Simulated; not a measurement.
The reference is CsPbBr3 in the cubic perovskite structure (space group Pm-3m, No. 221).

```
CELL_PARAMETERS angstrom
      6.00278     0.00000     0.00000
      0.00000     6.00278     0.00000
      0.00000     0.00000     6.00278
ATOMIC_POSITIONS crystal
  Cs 0.00000 0.00000 0.00000
  Pb 0.50000 0.50000 0.50000
  Br 0.00000 0.50000 0.50000
  Br 0.50000 0.50000 0.00000
  Br 0.50000 0.00000 0.50000
```

Cartesian axes are those of the cell as printed.

Computed with PBE, PAW, 420 eV (scalar-relativistic without spin-orbit coupling).

Base values:

```
Item               Result
---------  --------------
Hole mass  0.18 mₑ (at R)
```

It is then changed as follows: uniaxial strain ε_yy = −1.07 %, all other strain components held at zero, atoms relaxed at fixed cell.

Task: What happens to the hole mass?

Result: The hole mass changes from 0.18 mₑ (at R) to 0.16 mₑ along y, 0.18 mₑ across (at R).

Task: Estimate the effect on the stress.

Result: The stress (xx, yy, zz, yz, xz, xy; compression positive) comes out as (0.07, 0.49, 0.07, 0.00, 0.00, 0.00) GPa.

Task: What does the calculation give for the energy relative to the base after the change?

Result: The energy grows by 0.7 meV/atom.

With Pb present, leaving out spin-orbit coupling can change the band edges. The levels and masses belong to the bands next to the band gap. Masses are band curvatures over ±0.01 Å⁻¹ around the edge. Whether these cells are dynamically stable was not tested. Many cubic perovskites are stable only at high temperature; tilts and polar distortions were not tested. This is not the structure that CsPbBr3 has at room temperature and ambient pressure.
